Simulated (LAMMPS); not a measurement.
Pressure dependence of Mo (bcc) at 1740 K, from the crystal.

Level of theory: classical MD, pair style meam, file MoCoNiVFeAlCr_2nn.meam; code LAMMPS.

```csv
P (GPa),state,volume,coordination number
0,crystal; no diffusion seen in 30 ps,16.166 ± 0.001 Å³/atom,14.0 (counted to 3.86 Å)
2,crystal; no diffusion seen in 30 ps,16.0184 ± 0.0009 Å³/atom,14.0 (counted to 3.82 Å)
5,crystal; no diffusion seen in 30 ps,15.812 ± 0.001 Å³/atom,14.0 (counted to 3.82 Å)
```

Caution: a run this short can hold a crystal over, or a liquid under, the potential's own melting point, which these runs don't give.

Estimate the isothermal bulk modulus at zero pressure. A parabola P(ln V) through the three points gives −dP/d ln V = 210 GPa at zero pressure.

States go by the mean squared displacement: a species diffuses where it passes 1.5 Å², still rises and gives D over 1e-6 cm²/s; a crystal has left its structure where atoms lie 0.35 Å off their sites on average or a cubic box changes its shape by 3 %, or the axial ratios of another lie 8 % off the starting cell's, which the potential's own relaxation can also do.

The ± values are statistical; the model's systematic error is not in them.
